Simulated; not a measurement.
Worked example: zone-centre phonon calculation of AlN (P6_3mc, 4 atoms in the cell).

Computed with PBE (plane waves, PAW).

```yaml
crystal:
  lattice:
    - [1.54723, -2.67987, 0.00000]
    - [1.54723, 2.67987, 0.00000]
    - [0.00000, 0.00000, 4.95510]
  atoms:
    - { symbol: Al, position: [0.66667, 0.33333, 0.50000] }
    - { symbol: Al, position: [0.33333, 0.66667, 0.00000] }
    - { symbol: N, position: [0.66667, 0.33333, 0.88200] }
    - { symbol: N, position: [0.33333, 0.66667, 0.38200] }
```

Reference input (self-consistent single point, DFT, PBE, plane waves, default PAW files): basis.ecutwfc = 420 eV; kpoints.mp_grid.grid = 9 9 5; hamiltonian.xc = pbe; hamiltonian.pseudopotentials = {kind: paw} (the program's default PAW files); scf.occupations.method = fermi_dirac; scf.occupations.width = 0.05 eV. This run's input differs from it in these lines:

Input:
```diff
@@ -14,3 +14,3 @@
   mp_grid:
-    grid: [9, 9, 5]
+    grid: [5, 5, 3]
 hamiltonian:
@@ -21,8 +21,7 @@
   occupations:
-    method: fermi_dirac
-    width: 0.05 eV
-output:
-  forces: true
-  eigenvalues: true
-  stress: true
+    method: fixed
+phonons:
+  method: dfpt
+  dielectric: true
+  rigid_motions: translations
```

Output, abridged:

```
SCF iter   1: F=—  HF=-1848.466608 eV  |F-HF|=—  |Δ(HF+E_count)|=         —  Δρ=7.68e-4  dr2=8.35e-5  ethr=1.77e-3  ⟨swp⟩=5.0  Hψ=1595  notcnv=0  defer=47
all-band conjugate gradients solve this SCF's bands
preconditioner: auto → none
SCF iter   2: F=—  HF=-1848.466914 eV  |F-HF|=—  |Δ(HF+E_count)|=   3.06e-4  Δρ=3.96e-4  dr2=1.74e-5  ethr=5.22e-7  ⟨swp⟩=2.3  Hψ=716  notcnv=0  defer=48
SCF iter   3: F=—  HF=-1848.466995 eV  |F-HF|=—  |Δ(HF+E_count)|=   8.04e-5  Δρ=1.40e-4  dr2=7.09e-6  ethr=1.09e-7  ⟨swp⟩=2.0  Hψ=512  notcnv=0  defer=25
SCF iter   4: F=—  HF=-1848.466997 eV  |F-HF|=—  |Δ(HF+E_count)|=   2.71e-6  Δρ=1.95e-5  dr2=8.60e-8  ethr=4.43e-8  ⟨swp⟩=2.1  Hψ=436  notcnv=0  defer=2
SCF iter   5: F=—  HF=-1848.466996 eV  |F-HF|=—  |Δ(HF+E_count)|=   1.46e-6  Δρ=6.39e-6  dr2=7.66e-9  ethr=5.37e-10  ⟨swp⟩=2.8  Hψ=502  notcnv=0  defer=1
SCF iter   6: F=-1848.466996 eV  HF=-1848.466996 eV  |F-HF|=1.09e-10  |Δ(HF+E_count)|=   1.04e-8  Δρ=6.31e-7  dr2=7.65e-11  ethr=1.00e-12  ⟨swp⟩=5.9  Hψ=1905  notcnv=0
SCF 1 converged in 6 iterations: F = -1848.466996 eV  dr2 = 7.65e-11
DFPT response loops at Γ: preconditioner auto → none (the input reference at scf.mixing.eps_inf says where Resta's filter doesn't serve); β = 0.50 …
── the response to a field inside a basis, on 6×6×4 k-points: an SCF that follows is theirs, and a resumed run solves both again ──
Crystal: 4 atoms, lattice volume = 41.091 Å³
Bands: 9, of which v1, the nominal top of the filled ones, is band 8 counted from 1 (7 counted from 0)
k-points: 24 of 144 (irreducible under 4 space group operations, time reversal used)
Initial density: handed on by an earlier stage of this run
Initial wavefunctions: pseudopotential atomic-orbital guess (no wavefunctions were taken with the density)
Eigensolver: Dense (24 Hₖ)
   [... lines left out ...]
WARN: field response: ε∞ stands inside a basis, on 6×6×4 points …
Free energy (F): -1848.466996 eV
Fermi energy:    7.337123 eV
   [... lines left out ...]
        732.46      1             0.0000
        917.33      1            31.8421
  optical modes at Γ + LO–TO along q̂ = [0.0000, 0.0000, 1.0000]:
      ω (cm⁻¹)  modes    IR ((D/Å)²/amu)
        236.04      2             0.0000
        553.62      1             0.0000
        672.93      2             0.0000
        682.84      2            63.6842
        732.46      1             0.0000
        890.77      1            36.1312
```

The run's two SCFs took 10 iterations in all, 6 of them in the first.

Summary of the result:
```
Item                                                                                                                                     Value
----------------------------------------------------------------------------------------  ----------------------------------------------------
Free energy E − TS (on the zero of these files)                                                                                  -1848.4670 eV
Top of the valence band (on the code's own zero)                                                                                       7.34 eV
Gap on the k-point mesh                                                                                                                4.33 eV
Zone-centre frequencies (cm⁻¹; negative means imaginary)                                  0, 0, 0, 236, 236, 554, 623, 673, 673, 683, 683, 732
ε∞ at this k-point mesh, which may be far from converged in small-gap cells (xx, yy, zz)                                      4.40, 4.40, 4.63
Born charges at this mesh (mean of the diagonal, e)                                                         Al 2.58, Al 2.58, N -2.58, N -2.58
```

The starting cell has typed, rounded lattice constants, without a prior relaxation at this level. Its lattice was rescaled by up to half a per cent. The frequencies listed for the zone centre hold no LO-TO term. ε∞ and the Born charges were solved on 6×6×4 k-points, not on the input's 5×5×3 mesh.
